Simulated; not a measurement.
Functionals compared on the (001) surface of anatase TiO2 in its 1x1 cell (cut with top plane O, bottom plane O), outermost plane spacing 0.42 Å in the ideal cut, in the program (plane waves, PAW). The structure was relaxed with PBE; the other rows are single points on it, each with its references at the same level. Cutoff 420 eV (500 eV for r2SCAN). Ionisation potential less electron affinity is the bulk band gap; PBE's edges come from a band calculation, the others move with the bulk's levels on the slab's mesh. HSE06 used the coarser mesh 4x4x1.

Slab: 15 atoms, O10Ti5, 10.5 Å thick at the start; k 7x7x1, smearing 0.025 eV, dipole-corrected; all atoms relaxed; start symmetry kept, larger cells not searched; no spin, no spin-orbit, no U. These notes are the PBE run's.

```
functional  surface energy (J/m²)  ionisation potential (eV)  electron affinity (eV)          rough cost of the single point
----------  ---------------------  -------------------------  ----------------------  --------------------------------------
PBE                          1.04                       6.97                    4.85                                       –
LDA                          1.44                       7.31                    5.29            very roughly 70 core-seconds
PBEsol                       1.23                       7.01                    4.93                 roughly 70 core-seconds
RPBE                         0.83                       6.83                    4.67  about 70 core-seconds (a rough figure)
r2SCAN                       1.31                       7.31                    4.81                roughly 2.0 core-minutes
HSE06                        1.28                       8.06                    4.44            very roughly 16 core-minutes
```

The program is a code for electronic structure.
